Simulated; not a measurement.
Start of a relaxation of zinc-blende BAs (1 1 1) on silicon (1 1 1) (film strained to the substrate, faces as cut), prepared with a machine-learned potential:

```
CELL_PARAMETERS angstrom
      6.69935     0.00000     0.01284
     -3.34968     5.80181     0.01391
      1.44948    -2.31896    27.98368
ATOMIC_POSITIONS crystal
  Si 0.04087 0.97995 0.05860
  Si 0.68401 0.29742 0.06076
  Si 0.36201 0.63716 0.04187
  Si 0.00732 0.62303 0.03216
  Si 0.71790 0.97469 0.03023
  Si 0.36413 0.23298 0.01290
  Si 0.01777 0.33710 0.16869
  Si 0.67811 0.66874 0.16834
  Si 0.34673 0.99250 0.16872
  Si 0.01932 0.99369 0.14230
  Si 0.67937 0.32354 0.14382
  Si 0.34898 0.65075 0.13603
  Si 0.00742 0.70745 0.28111
  Si 0.67489 0.04117 0.28115
  Si 0.34162 0.37399 0.28097
  Si 0.01031 0.36491 0.25315
  Si 0.67489 0.69755 0.25298
  Si 0.34224 0.02861 0.25317
  Si 0.00313 0.08297 0.39310
  Si 0.67054 0.41634 0.39337
  Si 0.33610 0.74868 0.39340
  Si 0.00439 0.73877 0.36534
  Si 0.67070 0.07206 0.36539
  Si 0.33792 0.40554 0.36527
  Si 0.99648 0.45597 0.50644
  Si 0.66689 0.79167 0.50509
  Si 0.33215 0.12354 0.50200
  Si 0.99740 0.11468 0.47677
  Si 0.66964 0.44957 0.47712
  Si 0.33075 0.77582 0.47741
  As 0.31366 0.30934 0.59784
  As 0.41854 0.97716 0.59930
  As 0.82356 0.33840 0.59754
  As 0.91023 0.93830 0.59830
  As 0.70365 0.10081 0.70003
  As 0.69224 0.59345 0.69627
  As 0.19574 0.09474 0.70057
  As 0.19733 0.59968 0.69637
  As 0.02172 0.79766 0.79988
  As 0.02736 0.30554 0.80087
  As 0.52303 0.79547 0.79802
  As 0.52421 0.30311 0.79970
  As 0.35060 0.50102 0.90706
  As 0.35839 0.00402 0.89799
  As 0.84998 0.50611 0.90173
  As 0.84980 0.00795 0.90078
  B  0.37384 0.92966 0.67214
  B  0.35610 0.41234 0.67096
  B  0.86625 0.92051 0.67095
  B  0.86369 0.41902 0.66985
  B  0.69363 0.62210 0.77113
  B  0.69460 0.12642 0.77455
  B  0.18987 0.62355 0.77149
  B  0.18887 0.12274 0.77468
  B  0.02685 0.33458 0.87592
  B  0.01614 0.82751 0.87626
  B  0.51640 0.33209 0.87399
  B  0.51623 0.81304 0.87223
  B  0.45599 0.04105 0.96746
  B  0.35558 0.47489 0.97877
  B  0.69409 0.02067 0.96298
  B  0.89325 0.57608 0.96986
```

All values below come from PBE (plane waves to 420 eV, PAW). Spin–orbit coupling is left out; the runs are not spin-polarised. Its k-point mesh 4×4×1, Fermi–Dirac width 0.05 eV.

Held fixed: cell quantities a, b, gamma; free forces relaxed under 0.04 eV/Å.

Task: What does it relax into, and how much energy is released?

Result: The energy falls by 5.530 eV, and the end has space group P1.

```
CELL_PARAMETERS angstrom
      6.69639    -0.00180     0.19959
     -3.34933     5.80202    -0.00808
      2.23000    -1.97380    27.74727
ATOMIC_POSITIONS crystal
  Si 0.03571 0.94674 0.05370
  Si 0.69582 0.27180 0.06969
  Si 0.37304 0.59759 0.04217
  Si 0.00159 0.58320 0.02912
  Si 0.72372 0.97035 0.02454
  Si 0.40215 0.24969 0.02711
  Si 0.00588 0.30196 0.17005
  Si 0.65647 0.63799 0.16930
  Si 0.32035 0.95418 0.16935
  Si 0.00326 0.95665 0.13964
  Si 0.66845 0.29360 0.15145
  Si 0.33702 0.62155 0.13380
  Si 0.95325 0.65844 0.28375
  Si 0.62372 0.99885 0.28328
  Si 0.29502 0.32809 0.28393
  Si 0.97372 0.32300 0.25557
  Si 0.63108 0.65866 0.25505
  Si 0.29470 0.98101 0.25497
  Si 0.91856 0.02446 0.39501
  Si 0.58641 0.35906 0.40064
  Si 0.25495 0.69228 0.39731
  Si 0.92634 0.68079 0.36944
  Si 0.59432 0.02108 0.36867
  Si 0.26706 0.35130 0.36951
  Si 0.89151 0.38940 0.50726
  Si 0.55154 0.73582 0.52053
  Si 0.20263 0.04668 0.50631
  Si 0.87703 0.03655 0.47958
  Si 0.55549 0.39254 0.48753
  Si 0.23976 0.71771 0.48323
  As 0.44461 0.40168 0.59875
  As 0.48158 0.02286 0.59461
  As 0.88270 0.33096 0.59412
  As 0.04999 0.07499 0.59458
  As 0.76132 0.14030 0.69694
  As 0.77062 0.64882 0.69376
  As 0.27041 0.14541 0.69838
  As 0.26295 0.64363 0.69260
  As 0.07127 0.84054 0.79898
  As 0.06648 0.33734 0.79307
  As 0.56061 0.83166 0.79601
  As 0.56595 0.34362 0.79697
  As 0.33906 0.51915 0.90020
  As 0.39719 0.05126 0.90118
  As 0.87171 0.53059 0.89473
  As 0.86421 0.03092 0.89436
  B  0.44281 0.97379 0.66921
  B  0.43968 0.46938 0.67226
  B  0.95164 0.98200 0.67087
  B  0.93236 0.46211 0.66860
  B  0.74723 0.66921 0.77080
  B  0.73615 0.16259 0.77195
  B  0.23833 0.66456 0.76869
  B  0.24161 0.16308 0.77219
  B  0.03608 0.35207 0.86535
  B  0.05718 0.86976 0.87739
  B  0.54078 0.36708 0.87238
  B  0.53472 0.84928 0.87190
  B  0.57790 0.19975 0.96793
  B  0.10226 0.42183 0.96660
  B  0.83956 0.15764 0.96353
  B  0.85591 0.43093 0.96276
```
